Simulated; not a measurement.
The parent structure is KNbO3 in the cubic perovskite structure (space group Pm-3m, No. 221; a = 4.027 Å).

Computed with PBE, PAW, 420 eV (without spin-orbit coupling), earlier PAW set.

One change was made to it. Results:

The smallest direct gap rises by 0.066 eV, from 2.19 eV to 2.25 eV; the shortest interatomic distance falls by 2.4 pm, from 201.3 pm to 198.9 pm.

### Question
Name the change that was made.
A. pressure 50 GPa
B. pressure 30 GPa
C. pressure −2 GPa
D. pressure 7 GPa
E. pressure 75 GPa

### Answer
D, pressure 7 GPa. For comparison, the smallest direct gap in the other runs: pressure 75 GPa gives 2.37 eV; pressure −2 GPa gives 2.16 eV; pressure 30 GPa gives 2.37 eV; pressure 50 GPa gives 2.40 eV.

Load acts through the strain it causes; cell and atoms are relaxed under it. Whether these cells are dynamically stable was not tested. No other phases were tried under pressure. Many cubic perovskites are stable only at high temperature; tilts and polar distortions were not tested. This is not the structure that KNbO3 has at room temperature and ambient pressure.
